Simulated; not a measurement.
Band offset of GaAs/ZnS (110) on GaAs by the potential line-up, from a (110) superlattice of 7 layers of GaAs and 7 of ZnS (both in the zinc blende type), in-plane lattice that of GaAs; the cell holds Ga7As7Zn7S7; the substrate's cell, relaxed on its own mesh, departs from cubic by 0.1 %. Offsets are the edge of ZnS less that of GaAs.

Levels used, each named beside its values: PBE (plane waves to 420 eV, PAW); HSE06 (plane waves to 420 eV, PAW); HSE06 with spin-orbit coupling (plane waves to 420 eV, PAW). Geometries and values that name no level are of the first. Values not marked SOC have no spin–orbit coupling; PBE gaps are too small against experiment. Its k-point mesh 8×6×1, Fermi–Dirac width 0.01 eV. HSE06 ran on meshes of its own (4×3×1, 5×4×5, 4×3×4, 4×3×5); its edges and gaps are taken over the mesh and over extra points off it, mostly where PBE has its edges.

| quantity (eV) | GaAs | ZnS |
|---|---|---|
| valence edge over the bulk's mean potential (HSE06) | 1.198 | 1.086 |
| conduction edge over the same (HSE06) | 2.193 | 3.584 |

In the superlattice the mean electrostatic potential energy in ZnS lies -1.198 eV against that in GaAs (PBE).

### Question
Work out the offsets.

### Answer
Valence: 1.086 − (1.198) + (-1.198) = -1.31 eV. Conduction: 3.584 − (2.193) + (-1.198) = +0.19 eV.
